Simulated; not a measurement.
Consider MoTe2 in the 2H-MoS2 type structure (space group P6_3/mmc, No. 194; a = 3.497 Å, c = 13.697 Å; layered, stacked along the Cartesian z axis). Axes: x lies along a and z along c of the hexagonal cell.

Now apply this change: uniaxial strain ε_zz = −5.26 %, all other strain components held at zero, atoms relaxed at fixed cell.

Levels (PAW, earlier PAW set): PBE-D3(BJ) (420 eV, without spin-orbit coupling); r2SCAN (500 eV, scalar-relativistic without spin-orbit coupling); PBE+SOC (420 eV, noncollinear with spin-orbit coupling).

One geometry, relaxed with PBE-D3(BJ), under each level:

```csv
level,band gap
PBE-D3(BJ),zero
r2SCAN,[?]
PBE+SOC,0.06 eV
```

Give the withheld r2SCAN results.


- r2SCAN, band gap: 0.12 eV

Single points use the geometry relaxed with PBE-D3(BJ). A case with no gap was solved on a k-mesh chosen for an insulator, which is coarse for it. The spin-orbit shifts are approximate. Spin-orbit coupling, missing from the scalar runs, can matter with Te. Whether these cells are dynamically stable was not tested. The runs without spin-orbit coupling are not spin-polarised. The program warned that a D3 coordination switch lies within reach, so dispersion energies are less smooth here. A zero or small gap of MoTe2 under uniaxial strain ε_zz = −5.26 % can be the functional's error rather than a property of the material.
